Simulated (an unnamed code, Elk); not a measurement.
An Elk input for a self-consistent single point of NiSb (P1, 4 atoms in the cell) (DFT, PBE, all-electron FP-LAPW, Elk's shipped species files, APW+lo basis with extra local orbitals):

```
tasks
  0

xctype
  20

tforce
  .true.

rgkmax
  8.0

gmaxvr
  18.0

lmaxapw
  10

lmaxo
  8

nxlo
  2

lorbcnd
  .true.

lradstp
  2

nrmtscf
  2.0

rmtscf
  0.91

lmaxi
  4

stype
  0

swidth
  0.00999582

scale
  7.426000007

avec
    1.0000000000    0.0000000017    0.0000000000
   -0.5000000014    0.8660254030    0.0000000000
    0.0000000000    0.0000000000    1.3019388489

sppath
  'species/'

atoms
  2   : nspecies
  'Ni.in'   : spfname
  2   : natoms; atposl, bfcmt below
  -0.0061060000  -0.0031460000  0.0015540000    0.0 0.0 0.0
  -0.0017330000  0.0015510000  0.5039650000    0.0 0.0 0.0
  'Sb.in'   : spfname
  2   : natoms; atposl, bfcmt below
  0.3415920000  0.6676070000  0.2496330000    0.0 0.0 0.0
  0.6662470000  0.3339880000  0.7448480000    0.0 0.0 0.0

ngridk
  5 5 4
```

Give the unnamed-code input for the same structure, mesh, smearing and functional.

One input that does it (others would too):

Unnamed-code input:
```yaml
# NiSb
crystal:
  lattice:
    - [3.92967000, 0.00000000, 0.00000000]
    - [-1.96483500, 3.40319400, 0.00000000]
    - [0.00000000, 0.00000000, 5.11619000]
  atoms:
    - { symbol: Ni, position_ang: [-0.01781319, -0.01070645, 0.00795056] }
    - { symbol: Ni, position_ang: [-0.00985758, 0.00527835, 2.57838069] }
    - { symbol: Sb, position_ang: [0.03060623, 2.27199614, 1.27716986] }
    - { symbol: Sb, position_ang: [1.96189954, 1.13662596, 3.81078389] }
basis:
  ecutwfc: 30.9 Ry
kpoints:
  mp_grid: { grid: [5, 5, 4] }
hamiltonian:
  xc: pbe
  pseudopotentials: { kind: paw }
scf:
  occupations: { method: gaussian, width: 0.02 Ry }
output:
  forces: true
  eigenvalues: true
  stress: true
```

Basis, cutoffs, solver keys and any potentials are the target program's own. This input uses DFT, PBE, plane waves, default PAW files. The width in Ry is rounded to four decimals.

The starting cell comes from a database of computed structures (which also holds hypothetical and non-ambient phases and stackings), without a prior relaxation at this level. Its atoms were displaced at random from the sites of space group no. 194.
